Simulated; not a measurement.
## Ge2Sb2Te5 under a change: pressure 30 GPa

The reference is Ge$_{2}$Sb$_{2}$Te$_{5}$ (ordered Kooi stacking, Te–Sb–Te–Ge–Te–Ge–Te–Sb–Te; space group P-3m1, No. 164; a = 4.223 Å, c = 16.871 Å).

One thing is altered: a hydrostatic pressure of 30 GPa.

Computed with PBEsol (plane waves to 420 eV, PAW, no SOC). k-mesh 9×9×2 (Γ-centred); smearing 0.05 eV (Fermi–Dirac).

- Volume per atom: 20.29 Å³ (base 28.95 Å³)
- Density: 9.34 g/cm³ (base 6.54 g/cm³)
- Lattice parameter a: 3.420 Å (base 4.223 Å)
- c/a ratio: 5.271 (base 3.995)
- Shortest interatomic distance: 2.664 Å (base 2.948 Å)
- Band gap: zero (base 0.14 eV)

The mesh was chosen for an insulator and is coarse for the gapless case. From pressure 30 GPa on, the axis ratios lie over 15 % from the base's, so the cell there is far from its starting form. Spin-orbit coupling, missing from the scalar runs, can matter with Sb and Te. Load acts through the strain it causes; cell and atoms are relaxed under it. No phonon test of stability was made. No other phases were tried under pressure. The final runs are not spin-polarised. The small gap of the base can change with the level of theory; at 30 GPa the bands overlap by about 4.4 eV, so the cell there is clearly metallic.

The program is a first-principles code.
